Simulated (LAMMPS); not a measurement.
Melts of Fe (bcc) with 25 % of Fe sites V cooled to 300 K at several rates.

Level of theory: classical MD, pair style eam/fs, file VFe_mm.eam.fs; code LAMMPS.

| cooling rate (K/s) | energy above the crystal | state | density | coordination number of Fe by V | rough cost |
|---|---|---|---|---|---|
| 1e+12 | 0.051 eV/atom | glass | 7.53 g/cm³ (one sample) | 4.16 (counted to 3.46 Å) | 60 core-minutes |
| 1e+13 | 0.059 eV/atom | glass | 7.52 g/cm³ (one sample) | 4.09 (counted to 3.46 Å) | 20 core-minutes |
| 1e+14 | 0.080 eV/atom | glass | 7.47 g/cm³ (one sample) | 3.99 (counted to 3.46 Å) | 7 core-minutes |

Energies compare the glass and that run's own starting crystal, both relaxed to 0 K. The crystal's energy varies between runs (−4.399, −4.393 and −4.395 eV/atom, in table order) by nearly as much as the first two rows differ; the glasses themselves lie at −4.348, −4.333 and −4.315 eV/atom.

A slower quench costs more; costs are rough.
